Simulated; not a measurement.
For RuSi (Pm-3m, No. 221, 2 atoms in the cell; start mp-381; a measured phase of this formula has another space group), PBE-D3(BJ) (PAW) gives:

```
Property                   Value
------------------  ------------
lattice constant a       2.908 Å
cohesive energy     6.87 eV/atom
```

### Question
What does r²SCAN (plane waves, PAW) give for the same quantities?

### Answer

- lattice constant a: 2.915 Å (increases by 0.2 %)
- cohesive energy: 6.13 eV/atom (shrinks by 0.74 eV/atom)

Changes are worked out from the printed values. The free Ru atom behind the cohesive energy was run with a moment of 2 μB for PBE-D3(BJ) and 4 μB for r²SCAN (the measured ground state is a quintet, 4 μB of spin), so the change in cohesive energy also holds a change of atomic state.

Unless a cell is named, each level is at its own relaxed cell (PBE-D3(BJ) 12.29, r²SCAN 12.38 Å³/atom).

Caveats: the relaxation could not lower the start's symmetry, so the cell can be a saddle point above a distorted one (PBE-D3(BJ), r²SCAN). The program's density-functional and Hartree–Fock values are scalar-relativistic unless marked +SOC, with PAW data made under PBE.

A start named mp-… is a Materials Project structure, which need not be a measured phase.

The program is a quantum-chemistry and plane-wave code.
